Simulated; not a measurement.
Take a 16-atom supercell of P in the black-P type structure (space group Cmce, No. 64; layered, stacked along the Cartesian y axis) at its relaxed geometry as the base.

```
CELL_PARAMETERS angstrom
      1.65108    -5.34538    -4.46666
      4.95325     5.34538     0.00000
      1.65108    -5.34538     4.46666
ATOMIC_POSITIONS crystal
  P  0.75814 0.29954 0.34324
  P  0.25814 0.29954 0.84324
  P  0.00814 0.79954 0.59324
  P  0.50814 0.79954 0.09324
  P  0.99186 0.20046 0.40676
  P  0.49186 0.20046 0.90676
  P  0.24186 0.70046 0.65676
  P  0.74186 0.70046 0.15676
  P  0.96824 0.04954 0.88314
  P  0.46824 0.04954 0.38314
  P  0.21824 0.54954 0.13314
  P  0.71824 0.54954 0.63314
  P  0.78176 0.45046 0.86686
  P  0.28176 0.45046 0.36686
  P  0.03176 0.95046 0.11686
  P  0.53176 0.95046 0.61686
```

Level of theory: r2SCAN+rVV10, no spin-orbit coupling.

Before the change:

| Property | Result |
|---|---|
| Pressure | 0.0 GPa |

Now apply this change: one P atom is replaced by Os, atoms relaxed at fixed cell, starting from a slightly rattled geometry.

Tabulated Pauling electronegativity and covalent radius: P 2.19, 1.07 Å; Os 2.20, 1.44 Å.

Predict the new largest displacement of a host atom from its site in the perfect cell, pressure and shift of the substituted atom off its lattice site.

The largest displacement of a host atom from its site in the perfect cell amounts to 0.38 Å; the pressure goes from zero to -2.1 GPa; the shift of the substituted atom off its lattice site amounts to 0.58 Å.

The cell is small, so the values are those of an ordered compound at a high defect concentration; dilute-limit values will differ. The mesh was chosen for an insulator and is coarse for the gapless case. The final runs are not spin-polarised. Gaps under 0.05 eV, about the width of the smearing, are given as zero. The defect cell is not spin-polarised.
